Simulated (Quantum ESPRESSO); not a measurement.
## A self-consistent single point of Ba3Sn4Bi (I4/mcm, 16 atoms in the cell) with Quantum ESPRESSO

Computed with PBEsol, PseudoDojo standard norm-conserving (PBESOL) pseudopotentials (plane waves; Quantum ESPRESSO).

Input:

```fortran
&CONTROL
 calculation = 'scf'
 prefix = 'run'
 outdir = './work'
 pseudo_dir = './'
 tprnfor = .true.
 tstress = .true.
/
&SYSTEM
 ibrav = 7
 celldm(1) = 17.6993260613
 celldm(3) = 1.436899962418
 nat = 16
 ntyp = 3
 ecutwfc = 75
 occupations = 'smearing'
 smearing = 'gauss'
 degauss = 0.0099958
/
&ELECTRONS
 conv_thr = 1.0d-10
/
ATOMIC_SPECIES
Ba   137.3270  Ba.upf
Sn   118.7100  Sn.upf
Bi   208.9804  Bi.upf
ATOMIC_POSITIONS {crystal}
Ba    0.0000000000    0.2500000000    0.2500000000
Ba    0.0000000000    0.7500000000    0.7500000000
Ba   -0.8286000000    0.6643000000    0.1643000000
Ba   -0.1714000000    0.3357000000    0.8357000000
Ba   -0.5000000000    0.8357000000    0.6643000000
Ba   -0.5000000000    0.1643000000    0.3357000000
Sn   -0.7774200000    0.3309200000    0.8309200000
Sn   -0.2225800000    0.6690800000    0.1690800000
Sn   -0.5000000000    0.5535000000    0.3309200000
Sn   -0.5000000000    0.4465000000    0.6690800000
Sn   -0.2225800000    0.0535000000    0.5535000000
Sn   -0.7774200000    0.9465000000    0.4465000000
Sn   -0.5000000000    0.8309200000    0.0535000000
Sn   -0.5000000000    0.1690800000    0.9465000000
Bi    0.0000000000    0.0000000000    0.0000000000
Bi    0.0000000000    0.5000000000    0.5000000000
K_POINTS {automatic}
3 3 3  1 1 1
```

Log, with long lists cut:

```
     G-vector sticks info
     --------------------
     sticks:   dense  smooth     PW     G-vecs:    dense   smooth      PW
     Sum        6545    6545   1797               349535   349535   50293

     bravais-lattice index     =            7
     lattice parameter (alat)  =      17.6993  a.u.
     unit-cell volume          =    3983.5175 (a.u.)^3
     number of atoms/cell      =           16
     number of atomic types    =            3
     number of electrons       =       202.00
     number of Kohn-Sham states=          121
     kinetic-energy cutoff     =      75.0000  Ry
     charge density cutoff     =     300.0000  Ry
     scf convergence threshold =      1.0E-10
     mixing beta               =       0.7000
     number of iterations used =            8  plain     mixing
     Exchange-correlation= PBESOL
                           (   1   4  10   8   0   0   0)

     crystal axes: (cart. coord. in units of alat)
               a(1) = (   0.500000  -0.500000   0.718450 )
               a(2) = (   0.500000   0.500000   0.718450 )
               a(3) = (  -0.500000  -0.500000   0.718450 )

     reciprocal axes: (cart. coord. in units 2 pi/alat)
               b(1) = (  1.000000 -1.000000  0.000000 )
               b(2) = (  0.000000  1.000000  0.695943 )
               b(3) = ( -1.000000  0.000000  0.695943 )

     ./Ba.upf
     Pseudo is Norm-conserving + core correction, Zval = 10.0
     Using radial grid of 1938 points,  8 beta functions with:

     ./Sn.upf
     Pseudo is Norm-conserving + core correction, Zval = 14.0
     Using radial grid of 1630 points,  8 beta functions with:

     ./Bi.upf
     Pseudo is Norm-conserving + core correction, Zval = 15.0
     Using radial grid of 1474 points,  8 beta functions with:

     atomic species   valence    mass     pseudopotential
     Ba               10.00   137.32700     Ba( 1.00)
     Sn               14.00   118.71000     Sn( 1.00)
   [... lines left out ...]
        11        Sn     tau(  11) = (  -0.3612900  -0.1387100   0.2761865  )
        12        Sn     tau(  12) = (  -0.1387100   0.6387100   0.4422634  )
        13        Sn     tau(  13) = (   0.1387100   0.6387100   0.2761865  )
        14        Sn     tau(  14) = (  -0.6387100  -0.1387100   0.4422634  )
        15        Bi     tau(  15) = (   0.0000000   0.0000000   0.0000000  )
        16        Bi     tau(  16) = (   0.0000000   0.0000000   0.7184500  )

     number of k points=     6  Gaussian smearing, width (Ry)=  0.0100
                       cart. coord. in units 2pi/alat
        k(    1) = (   0.0000000   0.0000000   0.2319809), wk =   0.1481481
        k(    2) = (   0.6666667   0.0000000  -0.2319809), wk =   0.5925926
        k(    3) = (   0.3333333   0.0000000  -0.0000000), wk =   0.2962963
        k(    4) = (   0.6666667  -0.6666667  -0.6959427), wk =   0.2962963
        k(    5) = (   0.3333333  -0.6666667  -0.4639618), wk =   0.5925926
        k(    6) = (   0.0000000   0.0000000  -0.6959427), wk =   0.0740741

     Dense  grid:   349535 G-vectors     FFT dimensions: ( 100, 100, 100)

     Initial potential from superposition of free atoms

     starting charge     201.8957, renormalised to     202.0000
     Self-consistent Calculation

     iteration #  1     ecut=    75.00 Ry     beta= 0.70
     Davidson diagonalization with overlap
     ethr =  1.00E-02,  avg # of iterations =  7.7

     Threshold (ethr) on eigenvalues was too large:
     Diagonalizing with lowered threshold

     Davidson diagonalization with overlap
     ethr =  1.62E-04,  avg # of iterations = 10.7

     total energy              =   -1921.94363749 Ry
     estimated scf accuracy    <       0.31940283 Ry

     iteration #  2     ecut=    75.00 Ry     beta= 0.70
     Davidson diagonalization with overlap
     ethr =  1.58E-04,  avg # of iterations =  7.5

     total energy              =   -1921.81431832 Ry
     estimated scf accuracy    <       1.71616240 Ry

     iteration #  3     ecut=    75.00 Ry     beta= 0.70
     Davidson diagonalization with overlap
     ethr =  1.58E-04,  avg # of iterations =  4.7

     total energy              =   -1922.10255519 Ry
     estimated scf accuracy    <       0.02623200 Ry

   [... 7 blocks of this kind left out ...]

     iteration # 11     ecut=    75.00 Ry     beta= 0.70
     Davidson diagonalization with overlap
     ethr =  3.09E-12,  avg # of iterations =  3.0

     total energy              =   -1922.10703139 Ry
     estimated scf accuracy    <          5.1E-10 Ry

     iteration # 12     ecut=    75.00 Ry     beta= 0.70
     Davidson diagonalization with overlap
     ethr =  2.50E-13,  avg # of iterations =  7.0
     End of self-consistent calculation

          k = 0.0000 0.0000 0.2320 ( 43727 PWs)   bands (ev):

   -19.3440 -19.3362 -19.3291 -19.3291 -19.0938 -19.0927 -13.0716 -13.0651
   -13.0139 -13.0139 -13.0138 -13.0138 -13.0123 -13.0063 -12.9761 -12.9759
   -12.6267 -12.6255 -12.6120 -12.6030 -12.6030 -12.5952 -12.5889 -12.5889
   -12.5745 -12.5596 -12.5346 -12.5306 -12.5306 -12.5223 -12.5223 -12.5191
   -12.5057 -12.4935 -12.4909 -12.4909 -12.4895 -12.4869 -12.4824 -12.4824
   -12.4676 -12.4533 -12.4533 -12.4454 -12.4454 -12.4453 -12.4449 -12.4423
   -12.4385 -12.4291 -12.4236 -12.4236 -12.3985 -12.3985 -12.3574 -12.3567
    -4.8066  -4.7329  -4.6611  -4.6288  -4.6117  -4.6117  -4.5813  -4.5813
    -4.5696  -4.4660  -4.4660  -4.4226  -4.3789  -4.3776  -4.3776  -4.3561
    -4.3561  -4.3109  -1.1907  -0.6601  -0.3831   0.2258   1.6098   1.6098
     2.5208   2.6466   2.6466   3.7242   5.7932   5.8081   6.0187   6.1050
     6.1050   7.1177   7.1709   7.3235   7.3235   7.4631   7.6532   7.7600
     7.7600   8.1536   8.2968   8.2968   8.3858   8.3858   8.7000   9.1470
     9.3593   9.9059   9.9059  10.2211  10.2659  10.4750  10.7949  10.9146
    10.9146  11.0483  11.0483  11.4746  11.5140  11.6260  11.6260  11.6327
    11.7930

          k = 0.6667 0.0000-0.2320 ( 43689 PWs)   bands (ev):

   -19.3419 -19.3381 -19.3292 -19.3292 -19.0937 -19.0929 -13.0702 -13.0665
   -13.0139 -13.0139 -13.0138 -13.0138 -13.0108 -13.0078 -12.9761 -12.9760
   -12.6265 -12.6259 -12.6080 -12.6015 -12.6012 -12.5997 -12.5963 -12.5950
   -12.5586 -12.5497 -12.5378 -12.5333 -12.5280 -12.5270 -12.5258 -12.5189
   -12.5094 -12.4987 -12.4984 -12.4983 -12.4849 -12.4795 -12.4791 -12.4738
   -12.4678 -12.4525 -12.4511 -12.4499 -12.4481 -12.4477 -12.4469 -12.4460
   -12.4363 -12.4313 -12.4154 -12.4142 -12.4035 -12.4027 -12.3571 -12.3569
    -4.7419  -4.7352  -4.6813  -4.6355  -4.5952  -4.5812  -4.5701  -4.5667
    -4.5362  -4.5237  -4.4751  -4.4545  -4.3926  -4.3868  -4.3807  -4.3709
    -4.3518  -4.3483  -0.9088  -0.9029  -0.1723   0.0700   1.6728   1.7467
     2.0356   2.2674   3.1509   3.4097   6.0690   6.2868   6.4364   6.4637
   [... lines left out ...]
     the Fermi energy is     8.4422 ev
!    total energy              =   -1922.10703139 Ry
   [... lines left out ...]
     atom    4 type  1   force =     0.00064837   -0.00064837   -0.00000000
     atom    5 type  1   force =    -0.00064837   -0.00064837    0.00000000
     atom    6 type  1   force =     0.00064837    0.00064837    0.00000000
     atom    7 type  2   force =    -0.00140343    0.00140343    0.01073068
     atom    8 type  2   force =     0.00140343   -0.00140343   -0.01073068
     atom    9 type  2   force =    -0.00140343   -0.00140343    0.01073068
     atom   10 type  2   force =     0.00140343    0.00140343   -0.01073068
     atom   11 type  2   force =     0.00140343   -0.00140343    0.01073068
     atom   12 type  2   force =    -0.00140343    0.00140343   -0.01073068
     atom   13 type  2   force =     0.00140343    0.00140343    0.01073068
     atom   14 type  2   force =    -0.00140343   -0.00140343   -0.01073068
     atom   15 type  3   force =    -0.00000000    0.00000000    0.00000000
     atom   16 type  3   force =     0.00000000    0.00000000   -0.00000000

     Total force =     0.030920     Total SCF correction =     0.000043

          total   stress  (Ry/bohr**3)                   (kbar)     P=      -22.47
  -0.00015895   0.00000000   0.00000000          -23.38        0.00        0.00
  -0.00000000  -0.00015895   0.00000000           -0.00      -23.38        0.00
   0.00000000   0.00000000  -0.00014027            0.00        0.00      -20.63

   JOB DONE.
```

The run converged in 12 iterations.

The starting cell comes from a database of computed structures (which also holds hypothetical and non-ambient phases and stackings), without a prior relaxation at this level.

Cost on one core of a shared machine: roughly 30 min.
